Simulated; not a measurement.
Starting structure for the (111)A surface of zinc-blende GaSb, Ga-terminated, 2x2 with 3 H on 4 top atoms (bottom of the slab: 3 H on 4 bottom sites).

```xyz
38
Lattice="8.7860 0.0000 0.0000 -4.3930 7.6089 0.0000 0.0000 0.0000 31.5000" Properties=species:S:1:pos:R:3 pbc="T T T"
Sb     0.0000     0.0000    10.0064
Sb     4.3930     0.0000    10.0064
Sb    -2.1965     3.8044    10.0064
Sb     2.1965     3.8044    10.0064
Ga     2.1965     1.2681    10.9031
Ga     6.5895     1.2681    10.9031
Ga     0.0000     5.0726    10.9031
Ga     4.3930     5.0726    10.9031
Sb     2.1965     1.2681    13.5932
Sb     6.5895     1.2681    13.5932
Sb     0.0000     5.0726    13.5932
Sb     4.3930     5.0726    13.5932
Ga     0.0000     2.5363    14.4899
Ga     4.3930     2.5363    14.4899
Ga    -2.1965     6.3407    14.4899
Ga     2.1965     6.3407    14.4899
Sb     0.0000     2.5363    17.1801
Sb     4.3930     2.5363    17.1801
Sb    -2.1965     6.3407    17.1801
Sb     2.1965     6.3407    17.1801
Ga     0.0000     0.0000    18.0768
Ga     4.3930     0.0000    18.0768
Ga    -2.1965     3.8044    18.0768
Ga     2.1965     3.8044    18.0768
Sb     0.0000     0.0000    20.7669
Sb     4.3930     0.0000    20.7669
Sb    -2.1965     3.8044    20.7669
Sb     2.1965     3.8044    20.7669
Ga     2.1965     1.2681    21.6636
Ga     6.5895     1.2681    21.6636
Ga     0.0000     5.0726    21.6636
Ga     4.3930     5.0726    21.6636
H      0.0000     0.0000     8.2464
H      4.3930     0.0000     8.2464
H     -2.1965     3.8044     8.2464
H      2.1965     1.2681    23.2536
H      6.5895     1.2681    23.2536
H      0.0000     5.0726    23.2536
```

Computed with PBE (plane waves to 420 eV, PAW).

Model: 38-atom slab, 15.0 Å thick at the start with caps and adatoms, 3x3x1 mesh, Fermi-Dirac 0.025 eV, dipole correction, 8 atoms held, the rest relaxed; symmetry of the start imposed; no spin, no spin-orbit, no U. Held atoms (counted from 1): 9, 10, 11, 12, 13, 14, 15, 16.

Problem. Which atoms move most when this structure relaxes, how far, and what energy is gained?

Solution. the energy falls by 0.87 eV. Moves over a fifth of the largest (Å, atoms counted from 1):

| atom | Δx | Δy | Δz |
|---|---|---|---|
| Ga32 | 0.00 | 0.00 | -0.57 |
| Sb4 | 0.00 | 0.00 | -0.40 |
| H33 | -0.02 | 0.02 | 0.24 |
| H34 | 0.03 | 0.02 | 0.24 |
| H35 | 0.00 | -0.03 | 0.24 |
| Sb1 | 0.04 | -0.02 | 0.19 |
| Sb2 | -0.03 | -0.02 | 0.20 |
| Sb3 | 0.00 | 0.04 | 0.19 |
| Ga5 | 0.00 | 0.20 | 0.00 |
| Ga7 | 0.17 | -0.10 | 0.00 |
| Ga8 | -0.17 | -0.10 | 0.00 |

Path of the relaxation:

```json
[
 {"step": "1", "E − E_final (eV)": "0.869"},
 {"step": "2", "E − E_final (eV)": "0.321"},
 {"step": "3", "E − E_final (eV)": "0.077"},
 {"step": "4", "E − E_final (eV)": "0.003"},
 {"step": "5", "E − E_final (eV)": "0.000"},
 {"step": "6", "E − E_final (eV)": "0.000"}
]
```
